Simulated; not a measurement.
Base system: ZnCu₂SnS₄ (space group I-4, No. 82; a = 5.468 Å, c = 10.935 Å).

(Cell as relaxed with PBE.)

Levels (PAW): PBE (420 eV, spin-orbit coupling left out); r2SCAN (500 eV, no spin-orbit coupling).

Each level relaxes its own structure.

```tsv
base	PBE	r2SCAN
volume per atom	20.44 Å³	19.83 Å³
lattice parameter a	5.468 Å	5.414 Å
band gap	zero	0.47 eV
```

Now apply this change: a hydrostatic pressure of 3 GPa.

```tsv
quantity	PBE	r2SCAN
valley order (the lowest conduction-band minima on the path, energy above the VBM, named in the base's zone)	Γ 0.15 eV; X (0, 0, 1/2) 0.54 eV	Γ 0.58 eV; X (0, 0, 1/2) 0.92 eV
volume per atom	19.63 Å³	19.13 Å³
```

Both order the valleys alike; PBE's volume per atom lies 0.50 Å³ above r2SCAN's (2.6 %). Neither level is exact; r2SCAN is the comparison here, not a measurement.

Load acts through the strain it causes; cell and atoms are relaxed under it. Stability against distortions was not tested. All final runs are without spin polarisation. Gaps under 0.05 eV, about the width of the smearing, are given as zero. A zero or small gap of ZnCu2SnS4 can be the functional's error rather than a property of the material.
